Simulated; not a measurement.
Input:

```
CELL_PARAMETERS angstrom
      2.47200     0.00000     0.00000
     -1.23600     2.14081     0.00000
      0.00000     0.00000     4.02114
ATOMIC_POSITIONS crystal
  Co 0.33333 0.66667 0.25000
  Co 0.66667 0.33333 0.75000
```

Space group of this cell: P6_3/mmc, hcp (Mg type). The cell is taken as given; by PBEsol its mean pressure is -5.8 GPa.

Signs of the converged moments (0: under 0.4 μB), in the order of the atoms: + +.

Level of theory: PBEsol (plane waves, PAW).

Varied: the period of the mesh of the couplings. Costs are rough processor-time ratios of whole runs on one shared host; the tightest setting serves as the reference and is not exact either. The collinear order is imposed.

| setting | rough cost against the tightest | mean-field ordering temperature (K) |
|---|---|---|
| 12×12×4 | about 1/60 | 1790 |
| 12×12×6 | about 1/40 | 1780 |
| 18×18×8 | about 1/6 | 1830 |
| 18×18×10 | about 1/4 | 1820 |
| 24×24×12 | 1 | 1820 |

Which is the loosest setting from which on the mean-field ordering temperature stays within 91 K of the tightest one?

12×12×4; its cost against the tightest setting's is about 1/60. Every setting of the series meets this tolerance; the loosest misses by 33 K.
